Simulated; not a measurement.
The reference is CsSnI₃ in the cubic perovskite structure (space group Pm-3m, No. 221; a = 6.130 Å). Axes: x, y, z lie along the cube axes.

The change: uniaxial stress, 0.5 GPa compression along x, with the cell and atoms free to relax against it.

Levels (PAW): PBEsol (420 eV, no SOC); PBEsol+SOC (420 eV, with spin-orbit coupling).

The geometry is relaxed with PBEsol.

- PBEsol gap character: absent
- PBEsol band gap: zero
- PBEsol smallest direct gap: zero
- PBEsol pressure: 0.2 GPa

### Question
What does PBEsol+SOC give at this geometry for the gap character, band gap, smallest direct gap and pressure?

### Answer
The gap character becomes indirect, A → M–A (83 % along) (PBEsol: absent); the band gap becomes 0.22 eV (PBEsol: zero); the smallest direct gap goes from zero to 0.33 eV; the pressure remains 0.2 GPa.

Single points use the geometry relaxed with PBEsol. The spin-orbit shifts are approximate. Spin-orbit coupling, missing from the scalar runs, can matter with I. Load acts through the strain it causes; cell and atoms are relaxed under it. Stability under load was not tested beyond the relaxation. The runs without spin-orbit coupling are not spin-polarised. Many cubic perovskites are stable only at high temperature; tilts and polar distortions were not tested. Gaps under 0.05 eV, about the width of the smearing, are given as zero. A zero or small gap of CsSnI3 can be the functional's error rather than a property of the material. k-point labels follow each cell's own Brillouin zone.
